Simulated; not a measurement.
A structure of InSe on InSe (facing atoms over hollows or bridges) off equilibrium:

```
CELL_PARAMETERS angstrom
      4.02908     0.00000     0.00000
     -2.01454     3.48929     0.00000
      0.00000     0.00000    32.06000
ATOMIC_POSITIONS crystal
  Se 0.66667 0.33333 0.28072
  In 0.33333 0.66667 0.32065
  In 0.33333 0.66667 0.40861
  Se 0.66667 0.33333 0.44853
  Se 0.83333 0.83333 0.55147
  In 0.16667 0.50000 0.59139
  In 0.16667 0.50000 0.67935
  Se 0.83333 0.83333 0.71928
```

Method: PBE+D3(BJ) (plane waves to 420 eV, PAW). Scalar-relativistic, without spin–orbit coupling. Its k-point mesh 9×9×1, Fermi–Dirac width 0.01 eV. A dipole correction is on.

Task: What forces act on the atoms (eV/Å, in the order given)?

Result: 
| atom | Fx | Fy | Fz |
|---|---|---|---|
| Se1 | 0.000 | -0.001 | -0.085 |
| In2 | 0.000 | -0.003 | 0.209 |
| In3 | 0.004 | 0.009 | -0.176 |
| Se4 | -0.002 | -0.042 | 0.115 |
| Se5 | 0.002 | 0.042 | -0.115 |
| In6 | -0.004 | -0.009 | 0.176 |
| In7 | 0.000 | 0.003 | -0.209 |
| Se8 | 0.000 | 0.001 | 0.085 |
